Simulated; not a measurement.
The reference is GaAs in the zinc blende structure (space group F-43m, No. 216; a = 5.659 Å).

Levels (PAW, earlier PAW set): PBEsol (420 eV, no spin-orbit coupling); PBEsol+SOC (420 eV, noncollinear with spin-orbit coupling).

The geometry is relaxed with PBEsol.

- PBEsol valence-band top at Γ = 0.00, 0.00, 0.00 eV
- PBEsol band gap = 0.42 eV
- PBEsol width of the top valence band = 3.36 eV

Predict the valence-band top at Γ, band gap, width of the top valence band and hole mass from PBEsol+SOC.

The valence-band top at Γ (three highest Kramers pairs, from the VBM) goes from 0.00, 0.00, 0.00 eV to 0.00, 0.00, -0.34 eV; the band gap falls by 0.11 eV (0.42 eV → 0.31 eV); the width of the top valence band goes up by 0.09 eV to 3.45 eV; the hole mass (degenerate bands, along [100]) amounts to 0.028, 0.32 mₑ (at Γ). The threefold valence maximum splits by Δso ≈ 0.34 eV.

Single points use the geometry relaxed with PBEsol. The spin-orbit shifts are approximate. Effective masses come from finite differences of ±0.01 Å⁻¹. No phonon test of stability was made.
